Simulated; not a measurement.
What Te on a O site, symmetric start does to TiO2

Consider a 12-atom supercell of TiO₂ in the anatase structure (space group I4_1/amd, No. 141; a = 3.7779 Å, c = 9.5838 Å) at its relaxed geometry.

Perturbation: one O atom is replaced by Te, atoms relaxed at fixed cell.

All numbers come from r2SCAN/PAW, spin-orbit coupling left out. k-mesh 5×5×5 (Γ-centred); smearing 0.01 eV (Fermi–Dirac).

The pressure goes from zero to 33.8 GPa and the energy gained by relaxation amounts to 11.31 eV. The largest displacement of a host atom from its site in the perfect cell comes out as 0.52 Å and the shift of the substituted atom off its lattice site amounts to 0.44 Å.

The cell is small, so the values are those of an ordered compound at a high defect concentration; dilute-limit values will differ. The defect started on the symmetric site and kept its symmetry, so it may sit on a saddle. The starting moments died away wholly for Te on a O site, as expected where Te replaces O of the same valence in a closed-shell oxide. No Hubbard U is applied. Spin-polarised in the final run: Te on a O site; the other runs are not. The defect cell is spin-polarised and ends with 0.0 μB.
